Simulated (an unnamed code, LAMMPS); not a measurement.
Crystalline Al, 864 atoms, one frame of classical dynamics at 850 K, cell scaled from the potential's lattice parameter to the PBE one and held. Cell 24.25 × 24.25 × 24.25 Å, Al864, 864 atoms. Prepared with Mendelev's EAM (Al_mm.eam.fs) in LAMMPS: 30 ps at 850 K at fixed volume, last frame. 

Basis: localised support functions (accuracy medium) on a full density matrix. k-points: zone centre alone; occupations: Fermi-Dirac, 0.10 eV; spin polarisation not allowed. No spin-orbit coupling.

### Question
Estimate the energy and bonding that the unnamed code with PBE, support functions at accuracy medium on the grid of 420 eV returns for this input.

### Answer

- energy of this one frame (with the electrons' smearing term) over the static perfect crystal, per atom = 0.131 eV/atom
- coordination (neighbours within 3.093 Å) = 0.2 % 6-fold, 1.3 % 7-fold, 5.3 % 8-fold, 16.7 % 9-fold, 26.9 % 10-fold, 31.8 % 11-fold, 17.8 % 12-fold
- Al-Al bonds, mean ± spread = 2.823 ± 0.150 Å
- pressure (static part) = 4.22 GPa
